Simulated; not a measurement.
Step 1 of the relaxation of Cu vacancy + Au on the Cu site in fcc Cu, charge 0: positions (Å) and forces (eV/Å). Level of theory: PBE, PAW (plane waves to 420 eV). 6×6×6 shifted k-points, no spin polarisation. The relaxation began from host sites. No random moves were made, so the site's symmetry is held.

```
31
Lattice="7.2600 0.0000 0.0000 0.0000 7.2600 0.0000 0.0000 0.0000 7.2600" Properties=species:S:1:pos:R:3:forces:R:3 pbc="T T T"
Au     0.0000     1.8150     1.8150    0.0000   -0.5901   -0.5901
Cu     1.8150     0.0000     1.8150    0.2560   -0.4005   -0.1509
Cu     1.8150     1.8150     0.0000    0.2560   -0.1509   -0.4005
Cu     0.0000     0.0000     3.6300    0.0000   -0.4326    0.4325
Cu     0.0000     1.8150     5.4450    0.0000   -0.1276    0.1315
Cu     1.8150     0.0000     5.4450   -0.1181   -0.0066    0.1162
Cu     1.8150     1.8150     3.6300    0.4222   -0.0212    0.4482
Cu     0.0000     3.6300     0.0000    0.0000    0.4325   -0.4326
Cu     0.0000     5.4450     1.8150    0.0000    0.1315   -0.1276
Cu     1.8150     3.6300     1.8150    0.4222    0.4482   -0.0212
Cu     1.8150     5.4450     0.0000   -0.1181    0.1162   -0.0066
Cu     0.0000     3.6300     3.6300    0.0000    0.4508    0.4508
Cu     0.0000     5.4450     5.4450    0.0000    0.1068    0.1068
Cu     1.8150     3.6300     5.4450   -0.0180    0.0071    0.0202
Cu     1.8150     5.4450     3.6300   -0.0180    0.0202    0.0071
Cu     3.6300     0.0000     0.0000    0.0000   -0.0083   -0.0083
Cu     3.6300     1.8150     1.8150    0.0000   -0.0167   -0.0167
Cu     5.4450     0.0000     1.8150   -0.2560   -0.4005   -0.1509
Cu     5.4450     1.8150     0.0000   -0.2560   -0.1509   -0.4005
Cu     3.6300     0.0000     3.6300    0.0000   -0.0043   -0.0011
Cu     3.6300     1.8150     5.4450    0.0000   -0.0219    0.0292
Cu     5.4450     0.0000     5.4450    0.1181   -0.0066    0.1162
Cu     5.4450     1.8150     3.6300   -0.4222   -0.0212    0.4482
Cu     3.6300     3.6300     0.0000    0.0000   -0.0011   -0.0043
Cu     3.6300     5.4450     1.8150    0.0000    0.0292   -0.0219
Cu     5.4450     3.6300     1.8150   -0.4222    0.4482   -0.0212
Cu     5.4450     5.4450     0.0000    0.1181    0.1162   -0.0066
Cu     3.6300     3.6300     3.6300    0.0000    0.0016    0.0016
Cu     3.6300     5.4450     5.4450    0.0000    0.0249    0.0249
Cu     5.4450     3.6300     5.4450    0.0180    0.0071    0.0202
Cu     5.4450     5.4450     3.6300    0.0180    0.0202    0.0071
```

The cell's energy here lies 0.22 eV above the relaxed end, reached after 4 steps.
